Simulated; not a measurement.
Start from Au in the fcc (Cu type) structure (space group Fm-3m, No. 225; relaxed with 0.1 eV smearing).

```
CELL_PARAMETERS angstrom
      0.00000     2.02383     2.02383
      2.02383     0.00000     2.02383
      2.02383     2.02383     0.00000
ATOMIC_POSITIONS crystal
  Au 0.00000 0.00000 0.00000
```

Cartesian axes are those of the cell as printed.

All numbers come from LDA/PAW, without spin-orbit coupling.

Strains are applied to the cell and any free atomic positions relax.

One change was made to it. Results:

The pressure (mean of the normal stresses, compression positive) stays 0.0 GPa; the energy is nearly the same; the shortest interatomic distance falls by 0.016 Å to 2.846 Å.

Name the change that was made.
A) tensor shear ε_xy = +0.57 %
B) tensor shear ε_xy = +1.71 %
C) tensor shear ε_xy = +1.43 %

A, tensor shear ε_xy = +0.57 %. For comparison, the energy relative to the base in the other runs: tensor shear ε_xy = +1.71 % gives +2.3 meV/atom; tensor shear ε_xy = +1.43 % gives +1.6 meV/atom.

Stability against distortions was not tested.
